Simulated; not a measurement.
Functionals compared on the (10-10) surface of W2C in its 1x1 cell (cut with top plane C + 2 W, bottom plane C + 2 W), outermost plane spacing 1.52 Å in the ideal cut, in the program (plane waves, PAW). The structure was relaxed with PBE; the other rows are single points on it, each with its references at the same level. Cutoff 420 eV.

Set-up: 24 atoms, C8W16, 10.6 Å thick at the start; mesh 8x7x1; 0.1 eV smearing; dipole correction on; all atoms relaxed; held to the start's symmetry, so lower structures may exist; no spin, no spin-orbit, no U. These notes are the PBE run's.

```tsv
functional	surface energy (J/m²)	work function of the top face (eV)	rough cost of the single point
PBE	3.12	4.32	–
LDA	3.62	4.64	about 7 core-minutes (a rough figure)
PBEsol	3.48	4.41	very roughly 7 core-minutes
RPBE	2.90	4.17	around 8 core-minutes (rough)
```

The program is a quantum-chemistry and plane-wave code.
